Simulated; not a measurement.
```
CELL_PARAMETERS angstrom
      4.42679     0.00000     0.00000
     -2.21340     3.83371     0.00000
      0.00000     0.00000    34.55635
ATOMIC_POSITIONS crystal
  Hg 0.00000 0.00000 0.00265
  Se 0.00000 0.00000 0.08000
  Hg 0.33333 0.66667 0.10662
  Se 0.33333 0.66667 0.18470
  Hg 0.66667 0.33333 0.21114
  Se 0.66667 0.33333 0.28937
  Hg 0.00000 0.00000 0.31566
  Se 0.00000 0.00000 0.39396
  Hg 0.33333 0.66667 0.42070
  Te 0.33333 0.66667 0.50352
  Hg 0.66667 0.33333 0.53777
  Te 0.66667 0.33333 0.61967
  Hg 0.00000 0.00000 0.65412
  Te 0.00000 0.00000 0.73593
  Hg 0.33333 0.66667 0.77048
  Te 0.33333 0.66667 0.85221
  Hg 0.66667 0.33333 0.88680
  Te 0.66667 0.33333 0.96846
```

Values marked by level come from PBE (plane waves to 420 eV, PAW); HSE06 (plane waves to 420 eV, PAW); HSE06 with spin-orbit coupling (plane waves to 420 eV, PAW). Geometries and values that name no level are of the first. Values not marked SOC have no spin–orbit coupling. Its k-point mesh 9×9×1, Fermi–Dirac width 0.01 eV. HSE06 ran on meshes of its own (6×6×1); its edges and gaps are taken over the mesh and over extra points off it, mostly where PBE has its edges.

Question: This cell holds two materials in layers. Name them, and give its gap.

Answer: A (111) superlattice of 4 double layers of HgSe and 5 of HgTe (both in the zinc blende type), in-plane lattice that of HgSe; the cell holds Hg9Se4Te5.
The strain of bulk HgTe held on this lattice, in plane and along the normal is -5.87 %, then +4.69 %. The PBE gap of the superlattice over the mesh and listed points off it comes out as under 0.05 eV and the slope of the mean potential energy in HgSe comes out as +1.2 MV/cm × e. The slope of the mean potential energy in HgTe is -0.6 MV/cm × e, the HSE06 gap of the superlattice over the mesh and listed points off it is under 0.05 eV and the HSE06+SOC gap of the superlattice over the mesh and listed points off it is under 0.05 eV.
